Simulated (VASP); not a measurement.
GaAs: energy against volume

GaAs (zinc blende, F-43m, 22.716 Å³/atom and stress up to 0.18 GPa in the relaxed cell, cube axes along x, y and z) under an equal strain ε along all three axes. r2SCAN in VASP (plane waves, PAW), 480 eV, 10×10×10 Γ-centred mesh, Gaussian smearing 0.05 eV; ions are relaxed, or left where forces stay under 0.02 eV/Å, within the symmetry of each cell.

Here V stands for volume and E for E less E0.

| volume (Å³/atom) | E less E0 (meV/atom) | pressure (GPa) |
|---|---|---|
| 21.380 | 21.79 | 5.30 |
| 21.709 | 12.36 | 3.90 |
| 22.042 | 5.65 | 2.58 |
| 22.377 | 1.54 | 1.35 |
| 22.716 | 0.00 | 0.18 |
| 23.059 | 0.75 | -0.88 |
| 23.405 | 3.72 | -1.87 |
| 23.754 | 8.78 | -2.78 |
| 24.107 | 15.83 | -3.62 |
| 24.823 | ? | ? |

Taking the third-order Birch-Murnaghan form, a cubic in V^(-2/3) for E over the 9 complete rows: With u = V^(-2/3) - 0.1247, the rows have u = 0.0051160, 0.0038011, 0.0025036, 0.0012308, -0.0000252, -0.0012646, -0.0024841, -0.0036842, -0.0048684. Least squares gives E = -0.003 + 356.9·u + 752088·u² + 2191747·u³. Residuals (row less fit): -0.011, 0.020, 0.011, -0.040, 0.012, 0.006, 0.002, -0.001, -0.002; standard error 0.022 (degrees of freedom: 5). Its minimum lies at u = -0.0002375, so V0 = (0.1244625)^(-3/2) = 22.77. There d²E/du² = 1501000 and d³E/du³ = 1.315e7, so B0 = (4/9) × 22.77^(-7/3) × 1501000 × 0.160218 = 72.7 GPa (the last factor turns the table's units into GPa).

Problem. What does the fit predict for E at V = 24.823, and how far is the calculated value from it?

Solution. u = -0.0071840, so E = -0.003 + 356.9 × (-0.0071840) + 752088 × (-0.0071840)² + 2191747 × (-0.0071840)³ = 35.436 meV/atom. The calculation gives 35.46 meV/atom, 0.024 meV/atom above the prediction (0.1 % of the range of E in the table). The row lies outside the fitted rows, so this is an extrapolation. From the scatter of the fitted rows alone, a prediction at this place has a standard error of 0.088 meV/atom, so the miss is 0.3 times that.

Other structures, which can take over under pressure, weren't tried. The same form fitted to the pressure column gives B0' = 4.5. Rows are the converged runs of the series near zero and its far end; series whose fitted rows scatter by over a few per cent of the range, as at a crossing or softening among them, aren't shown in this form.
